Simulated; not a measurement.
YN, response to strain

Consider YN in the rock salt structure (space group Fm-3m, No. 225).

```
CELL_PARAMETERS angstrom
      0.00000     2.44784     2.44784
      2.44784     0.00000     2.44784
      2.44784     2.44784     0.00000
ATOMIC_POSITIONS crystal
  Y  0.00000 0.00000 0.00000
  N  0.50000 0.50000 0.50000
```

Cartesian axes are those of the cell as printed.

Strains are applied to the cell and any free atomic positions relax.

The values are results of r2SCAN, spin-orbit coupling left out, not measurements.

Notes on the quantities. energy relative to the base: free energy F.

| uniaxial strain ε_zz (%) | energy relative to the base (meV/atom) |
|---|---|
| -3 | 15.7 |
| -2.5 | ? |
| -2 | 6.7 |
| -1.5 | 3.7 |
| -1 | 1.6 |
| -0.5 | 0.4 |
| 0 | 0.0 |

**Question.** Fit ΔE = Aε² + Bε³ (ε in %) to the rows shown and predict the withheld row.

**Answer.** Least squares on the printed values gives A = 1.54 and B = -0.069 meV/atom (largest residual 0.0 meV/atom); this predicts 10.7 meV/atom, and the run gives 10.7 meV/atom, in agreement.

No phonon test of stability was made.
